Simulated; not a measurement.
## silicon (1 1 1) on Si0.75Ge0.25, ordered (1 1 1) (film strained to the substrate, started from cuts of the bulks and a machine-learned relaxation)

A periodic stack without vacuum, silicon (1 1 1) on Si0.75Ge0.25, ordered (1 1 1) (film strained to the substrate, started from cuts of the bulks and a machine-learned relaxation): substrate slab Ge5Si15, film Si16, surface cells [[1, 0], [0, 1]] and [[0, -1], [2, 0]], film strained by +1.1 and +1.1 %, outermost planes Si/GeSi and Si/Si as cut, which need not be the usual terminations and can put a slab off its formula.

The start was prepared with a machine-learned potential, and the result is one local minimum, with the in-plane cell held and forces under 0.04 eV/Å; here the film keeps its diamond-like stacking but is twinned against the substrate (stacking order reversed), so both interfaces are twin boundaries, not the untwinned continuation of the crystal. The ordered substrate is a model cell; the real alloy is disordered, and its band edges can differ.

Methods: PBE (plane waves to 420 eV, PAW); HSE06 (plane waves to 420 eV, PAW). Geometries and values that name no level are of the first. No spin–orbit coupling; PBE gaps are too small against experiment. Its k-point mesh 7×4×1, Fermi–Dirac width 0.05 eV. HSE06 ran on meshes of its own (4×4×4, 3×3×5); its edges and gaps are taken over the mesh and over extra points off it, mostly where PBE has its edges.

- interface area = 26.5 Å²
- period = 28.57 Å
- gaps between the outermost planes at the two interfaces = 2.39 and 2.38 Å
- Si–Si contacts across the interfaces within 1.22 times the sum of covalent radii = 3, mean 2.39 Å
- Ge–Si contacts across the interfaces within 1.22 times the sum of covalent radii = 1, mean 2.44 Å
- two interfaces = unlike, so that offsets are their mean
- valence offset, film less substrate (PBE) = -0.07 eV
- valence offset, film less substrate (HSE06 edges on the PBE line-up) = -0.08 eV
- conduction offset (HSE06 edges on the PBE line-up) = +0.10 eV
- spin-polarised check at this geometry = falls back to no moment

```
Ge5Si31
1.0
    3.91236    -0.00009     0.11380
   -3.91278     6.77641    -0.18212
   -0.83181     2.54584    28.53068
Ge Si
5 31
Direct
  0.35721   0.07946   0.07072
  0.65466   0.37690   0.18211
  0.95048   0.67298   0.29406
  0.24669   0.96937   0.40592
  0.54357   0.26641   0.51765
  0.35941   0.58154   0.07060
  0.02987   0.75192   0.04242
  0.03892   0.26107   0.04268
  0.65459   0.87669   0.18246
  0.32594   0.04796   0.15512
  0.33533   0.55747   0.15367
  0.95055   0.17300   0.29400
  0.62244   0.34480   0.26669
  0.63061   0.85302   0.26555
  0.24629   0.46896   0.40561
  0.91852   0.64111   0.37856
  0.92646   0.14906   0.37718
  0.54149   0.76428   0.51743
  0.21458   0.93732   0.49046
  0.22260   0.44535   0.48861
  0.17281   0.39532   0.62942
  0.17145   0.89401   0.62881
  0.51408   0.73675   0.60132
  0.51471   0.23730   0.60290
  0.80214   0.02468   0.73887
  0.80203   0.52462   0.73923
  0.14482   0.36749   0.71222
  0.14392   0.86656   0.71184
  0.43247   0.65469   0.84890
  0.43216   0.15433   0.84916
  0.77472   0.99700   0.82192
  0.77445   0.49676   0.82210
  0.06352   0.28530   0.95913
  0.06172   0.78363   0.95893
  0.40500   0.62699   0.93167
  0.40487   0.12672   0.93218
```
